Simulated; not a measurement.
# (BeTe)8/(MgS)1 zinc blende (111) superlattice on BeTe (MgS held in this type, which need not be the stable form)

A (111) superlattice of 8 double layers of BeTe and 1 of MgS (both in the zinc blende type), in-plane lattice that of BeTe; the cell holds Be8Te8Mg1S1 (MgS held in this type, which need not be the stable form).

The numbers are results of PBE (plane waves to 420 eV, PAW), not measurements. Scalar-relativistic, without spin–orbit coupling; with elements this heavy it can move edges by tenths of an eV. Its k-point mesh 9×9×1, Fermi–Dirac width 0.01 eV.

- period = 29.67 Å
- in-plane lattice vector = 4.005 Å
- strain of bulk MgS held on this lattice, in plane and along the normal = -0.60 %, then +0.43 %
- PBE gap of the superlattice over the mesh and listed points off it = 0.93 eV

```xyz
18
Lattice="4.0050 0.0000 0.0000 -2.0025 3.4684 0.0000 0.0000 0.0000 29.6749" Properties=species:S:1:pos:R:3 pbc="T T T"
Be     0.0000     0.0000     0.0646
Te     0.0000     0.0000     2.5061
Be     0.0000     2.3123     3.3211
Te     0.0000     2.3123     5.7695
Be     2.0025     1.1561     6.5898
Te     2.0025     1.1561     9.0380
Be     0.0000     0.0000     9.8589
Te     0.0000     0.0000    12.3071
Be     0.0000     2.3123    13.1279
Te     0.0000     2.3123    15.5758
Be     2.0025     1.1561    16.3964
Te     2.0025     1.1561    18.8442
Be     0.0000     0.0000    19.6651
Te     0.0000     0.0000    22.1134
Be     0.0000     2.3123    22.9229
Te     0.0000     2.3123    25.3605
Mg     2.0025     1.1561    26.7078
S      2.0025     1.1561    29.1800
```
